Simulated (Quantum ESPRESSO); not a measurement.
Input and output of a self-consistent single point for NiPbF₆ (R-3, 8 atoms in the cell) (Quantum ESPRESSO)

Level of theory: PBEsol, PseudoDojo standard norm-conserving (PBESOL) pseudopotentials (plane waves; Quantum ESPRESSO).

Input:

```fortran
&control
   calculation = 'scf',
   prefix = 'scf',
   outdir = './out',
   pseudo_dir = './',
   tprnfor = .true.,
   tstress = .true.,
/
&system
   ibrav = 0,
   nat = 8,
   ntyp = 3,
   ecutwfc = 100,
   occupations = 'smearing',
   smearing = 'fermi-dirac',
   degauss = 0.00147,
   nspin = 2,
   starting_magnetization(1) = 0.111,
/
&electrons
   conv_thr = 1.0d-10,
   mixing_beta = 0.4,
/
ATOMIC_SPECIES
Ni    58.6934  Ni.upf
Pb   207.2000  Pb.upf
F     18.9984  F.upf
CELL_PARAMETERS angstrom
   2.58186921     1.49064288     4.80733900
  -2.58186921     1.49064288     4.80733900
   0.00000000    -2.98128576     4.80733900
ATOMIC_POSITIONS crystal
Ni    0.00000000    0.00000000    0.00000000
Pb    0.50000000    0.50000000    0.50000000
F     0.39328000    0.08912000    0.76111000
F     0.60672000    0.91088000    0.23889000
F     0.76111000    0.39328000    0.08912000
F     0.23889000    0.60672000    0.91088000
F     0.08912000    0.76111000    0.39328000
F     0.91088000    0.23889000    0.60672000
K_POINTS automatic
3 3 3  0 0 0
```

Output, abridged:

```
     Message from routine setup:
     using ibrav=0 with symmetry is DISCOURAGED, use correct ibrav instead
     G-vector sticks info
     --------------------
     sticks:   dense  smooth     PW     G-vecs:    dense   smooth      PW
     Sum        2951    2951    815               101061   101061   14689

     bravais-lattice index     =            0
     lattice parameter (alat)  =      10.6897  a.u.
     unit-cell volume          =     749.1356 (a.u.)^3
     number of atoms/cell      =            8
     number of atomic types    =            3
     number of electrons       =        74.00
     number of Kohn-Sham states=           44
     kinetic-energy cutoff     =     100.0000  Ry
     charge density cutoff     =     400.0000  Ry
     scf convergence threshold =      1.0E-10
     mixing beta               =       0.4000
     number of iterations used =            8  plain     mixing
     Exchange-correlation= PBESOL
                           (   1   4  10   8   0   0   0)

     crystal axes: (cart. coord. in units of alat)
               a(1) = (   0.456424   0.263517   0.849844 )
               a(2) = (  -0.456424   0.263517   0.849844 )
               a(3) = (   0.000000  -0.527034   0.849844 )

     reciprocal axes: (cart. coord. in units 2 pi/alat)
               b(1) = (  1.095471  0.632471  0.392229 )
               b(2) = ( -1.095471  0.632471  0.392229 )
               b(3) = (  0.000000 -1.264942  0.392229 )

     ./Ni.upf
     Pseudo is Norm-conserving + core correction, Zval = 18.0
     Using radial grid of 1356 points,  6 beta functions with:

     ./Pb.upf
     Pseudo is Norm-conserving + core correction, Zval = 14.0
     Using radial grid of 1672 points,  8 beta functions with:

     ./F.upf
     Pseudo is Norm-conserving + core correction, Zval =  7.0
     Using radial grid of  832 points,  5 beta functions with:

     atomic species   valence    mass     pseudopotential
   [... lines left out ...]
         3        F      tau(   3) = (   0.1388261  -0.2740100   1.0567901  )
         4        F      tau(   4) = (  -0.1388261   0.2740100   1.4927433  )
         5        F      tau(   5) = (   0.1678866   0.2572319   1.0567901  )
         6        F      tau(   6) = (  -0.1678866  -0.2572319   1.4927433  )
         7        F      tau(   7) = (  -0.3067127   0.0167781   1.0567901  )
         8        F      tau(   8) = (   0.3067127  -0.0167781   1.4927433  )

     number of k points=     6  Fermi-Dirac smearing, width (Ry)=  0.0015
                       cart. coord. in units 2pi/alat
        k(    1) = (   0.0000000   0.0000000   0.0000000), wk =   0.0370370
        k(    2) = (   0.0000000  -0.4216472   0.1307429), wk =   0.2222222
        k(    3) = (  -0.3651572  -0.2108236   0.2614858), wk =   0.2222222
        k(    4) = (  -0.3651572   0.6324708  -0.0000000), wk =   0.2222222
        k(    5) = (   0.0000000   0.0000000   0.3922286), wk =   0.0740741
        k(    6) = (   0.0000000   0.8432943   0.1307429), wk =   0.2222222

     Dense  grid:   101061 G-vectors     FFT dimensions: (  72,  72,  72)

     Initial potential from superposition of free atoms

     starting charge      73.9978, renormalised to      74.0000
     Self-consistent Calculation

     iteration #  1     ecut=   100.00 Ry     beta= 0.40
     Davidson diagonalization with overlap
     ethr =  1.00E-02,  avg # of iterations =  4.6

     total energy              =    -769.38629518 Ry
     estimated scf accuracy    <       0.89157317 Ry

     total magnetization       =     2.00 Bohr mag/cell
     absolute magnetization    =     2.01 Bohr mag/cell

     iteration #  2     ecut=   100.00 Ry     beta= 0.40
     Davidson diagonalization with overlap
     ethr =  1.20E-03,  avg # of iterations =  2.0

     total energy              =    -769.57751343 Ry
     estimated scf accuracy    <       0.08790465 Ry

     total magnetization       =     2.00 Bohr mag/cell
     absolute magnetization    =     2.02 Bohr mag/cell

     iteration #  3     ecut=   100.00 Ry     beta= 0.40
     Davidson diagonalization with overlap
     ethr =  1.19E-04,  avg # of iterations =  3.5

     total energy              =    -769.57556829 Ry
     estimated scf accuracy    <       0.06924869 Ry

   [... lines left out ...]

     iteration # 13     ecut=   100.00 Ry     beta= 0.40
     Davidson diagonalization with overlap
     ethr =  1.58E-11,  avg # of iterations =  2.2

     total energy              =    -769.59186710 Ry
     estimated scf accuracy    <          3.3E-10 Ry

     total magnetization       =     2.00 Bohr mag/cell
     absolute magnetization    =     2.07 Bohr mag/cell

     iteration # 14     ecut=   100.00 Ry     beta= 0.40
     Davidson diagonalization with overlap
     ethr =  4.47E-13,  avg # of iterations =  3.0

     Magnetic moment per site  (integrated on atomic sphere of radius R)
     atom   1 (R=0.146)  charge= 15.3785  magn=  1.6490
     atom   2 (R=0.155)  charge=  9.2125  magn= -0.0020
     atom   3 (R=0.146)  charge=  6.4753  magn=  0.0502
     atom   4 (R=0.146)  charge=  6.4753  magn=  0.0502
     atom   5 (R=0.146)  charge=  6.4753  magn=  0.0502
     atom   6 (R=0.146)  charge=  6.4753  magn=  0.0502
     atom   7 (R=0.146)  charge=  6.4753  magn=  0.0502
     atom   8 (R=0.146)  charge=  6.4753  magn=  0.0502
     End of self-consistent calculation

 ------ SPIN UP ------------

          k = 0.0000 0.0000 0.0000 ( 12623 PWs)   bands (ev):

   -99.4750 -60.0558 -60.0475 -60.0475 -18.4221 -17.9375 -17.9375 -17.7761
   -17.6979 -17.6979 -11.6160 -11.6160 -11.6081 -11.3740 -11.3740  -4.2355
    -1.2713  -1.2713  -0.8312  -0.6295  -0.6295  -0.0274   0.1908   0.1908
     0.4434   0.5169   1.2980   1.2980   1.6771   1.7293   1.7293   1.7298
     1.7298   3.0370   3.0370   3.0665   3.6507   3.6507   4.4287  11.7561
    11.8470  12.5604  12.5604  15.9353

          k = 0.0000-0.4216 0.1307 ( 12646 PWs)   bands (ev):

   -99.4750 -60.0558 -60.0475 -60.0475 -18.2450 -17.9738 -17.9552 -17.8663
   -17.7332 -17.7118 -11.6163 -11.6120 -11.6037 -11.3796 -11.3732  -4.0937
    -1.7561  -1.4469  -1.3154  -0.3318  -0.2497   0.0962   0.3106   0.4488
     0.7060   0.9084   1.1279   1.3045   1.3772   1.5214   1.6029   1.6867
     1.7769   2.9589   3.0151   3.1306   3.3919   3.4746   5.1108  10.6473
    12.1511  12.4845  13.8316  14.8811

   [... 4 blocks of this kind left out ...]

 ------ SPIN DOWN ----------

          k = 0.0000 0.0000 0.0000 ( 12623 PWs)   bands (ev):

   -97.6216 -58.0655 -58.0655 -58.0460 -18.3330 -17.8445 -17.8445 -17.6823
   -17.6034 -17.6034 -11.6180 -11.6180 -11.6115 -11.3614 -11.3614  -4.1711
    -1.1783  -1.1783  -0.7427   0.1082   0.1305   0.1305   0.4221   0.4221
     0.5650   0.6176   1.4018   1.4018   1.7436   1.7922   1.7922   1.8146
     1.8146   4.0720   4.1999   4.1999   4.5449   5.9513   5.9513  11.7752
    11.9630  12.5964  12.5964  16.1659

          k = 0.0000-0.4216 0.1307 ( 12646 PWs)   bands (ev):

   -97.6216 -58.0655 -58.0655 -58.0460 -18.1548 -17.8840 -17.8654 -17.7734
   -17.6353 -17.6138 -11.6182 -11.6140 -11.6071 -11.3691 -11.3629  -4.0391
    -1.6349  -1.1150  -0.9477   0.0215   0.1960   0.2696   0.4669   0.6914
     0.8189   1.0332   1.2375   1.3946   1.4891   1.5862   1.6927   1.7726
     1.8386   4.1052   4.1324   4.1836   5.1640   5.7875   5.8620  10.7562
    12.1965  12.5334  13.9081  15.0405

   [... 4 blocks of this kind left out ...]

     the Fermi energy is     4.3486 ev

   [... lines left out ...]
!    total energy              =    -769.59186710 Ry
   [... lines left out ...]
     hartree contribution      =     275.24038473 Ry
     xc contribution           =    -145.88187701 Ry
     ewald contribution        =    -426.56951000 Ry

     total magnetization       =     2.00 Bohr mag/cell
     absolute magnetization    =     2.07 Bohr mag/cell

     convergence has been achieved in  14 iterations

     Forces acting on atoms (cartesian axes, Ry/au):

     atom    1 type  1   force =    -0.00000000    0.00000000   -0.00000000
     atom    2 type  2   force =     0.00000000    0.00000000    0.00000000
     atom    3 type  3   force =    -0.01114441   -0.00715044   -0.00599791
     atom    4 type  3   force =     0.01114441    0.00715044    0.00599791
     atom    5 type  3   force =     0.01176467   -0.00607612   -0.00599791
     atom    6 type  3   force =    -0.01176467    0.00607612    0.00599791
     atom    7 type  3   force =    -0.00062026    0.01322656   -0.00599791
     atom    8 type  3   force =     0.00062026   -0.01322656    0.00599791

     Total force =     0.035606     Total SCF correction =     0.000019

          total   stress  (Ry/bohr**3)                   (kbar)     P=      -43.31
  -0.00028856   0.00000000   0.00000000          -42.45        0.00        0.00
  -0.00000000  -0.00028856  -0.00000000           -0.00      -42.45       -0.00
   0.00000000   0.00000000  -0.00030612            0.00        0.00      -45.03

   JOB DONE.
```

The run converged in 14 iterations.

The starting cell comes from a database of computed structures (which also holds hypothetical and non-ambient phases and stackings), without a prior relaxation at this level. Its lattice was rescaled by a random factor within 2.5 % of one. With one magnetic atom in the cell only a parallel order is possible. With a pressure of about -4 GPa the cell is away from its equilibrium volume at this level.

Cost on one core of a shared machine: roughly 3 min.
